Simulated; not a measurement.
A structure of tetragonal WSi2 (0 0 1) on 3C silicon carbide (0 0 1) (film strained to the substrate, started from cuts of the bulks and a machine-learned relaxation) off equilibrium:

```xyz
23
Lattice="3.0971 0.0000 0.0214 0.0000 3.0971 -0.0141 0.7179 -0.6473 29.2109" Properties=species:S:1:pos:R:3 pbc="T T T"
C      3.2893     1.4958     3.0966
C      1.7204    -0.0711     0.9283
C      3.2810     1.5293     7.4607
C      1.7396    -0.0313     5.2746
C      3.2309     1.5068    11.8138
C      1.7133    -0.0256     9.6443
Si     3.2942    -0.0459     4.1958
Si     1.7468     1.4831     2.0040
Si     3.2719    -0.0155     8.5605
Si     1.7401     1.5233     6.3589
Si     1.6910     1.5266    10.7216
W      3.1714     0.7341    18.9240
Si     1.6189     2.2791    20.3196
Si     3.2078    -0.0844    12.9418
W      1.6412     2.3252    14.8074
Si     3.1780     0.7771    16.1131
Si     1.6269     2.2852    17.4882
W      3.2106     0.7913    27.1527
Si     0.8522     2.3567    28.9948
Si     3.1779     0.7262    21.6467
W      1.6293     2.2859    23.0411
Si     3.1771     0.7488    24.4736
Si     1.6628     2.3300    25.8437
```

The numbers are results of PBE (plane waves to 420 eV, PAW), not measurements. No spin–orbit coupling; the runs are not spin-polarised. Its k-point mesh 10×10×1, Fermi–Dirac width 0.05 eV.

### Question
What forces act on the atoms (eV/Å, in the order given), and what is the pressure?

### Answer
```
atom      Fx      Fy      Fz
----  ------  ------  ------
C1     0.009  -0.015   0.115
C2    -0.675  -0.033   0.136
C3    -0.030  -0.051  -0.010
C4     0.004  -0.051   0.005
C5    -0.014  -0.737  -0.102
C6    -0.053   0.028  -0.169
Si7   -0.069   0.022   0.008
Si8   -0.208   0.024   0.054
Si9   -0.034  -0.083   0.041
Si10  -0.054  -0.022   0.032
Si11   0.048  -0.170  -0.065
W12    0.041  -0.056   0.253
Si13   0.068   0.016  -0.674
Si14   0.044   0.805  -0.466
W15    0.014   0.177   1.586
Si16   0.052  -0.123  -0.078
Si17   0.005   0.120   0.173
W18    0.187  -0.058  -1.574
Si19   0.785   0.035   0.381
Si20  -0.037   0.080   0.637
W21   -0.082   0.096  -0.225
Si22   0.121   0.068  -0.179
Si23  -0.121  -0.072   0.121
```

Pressure: 3.15 GPa.
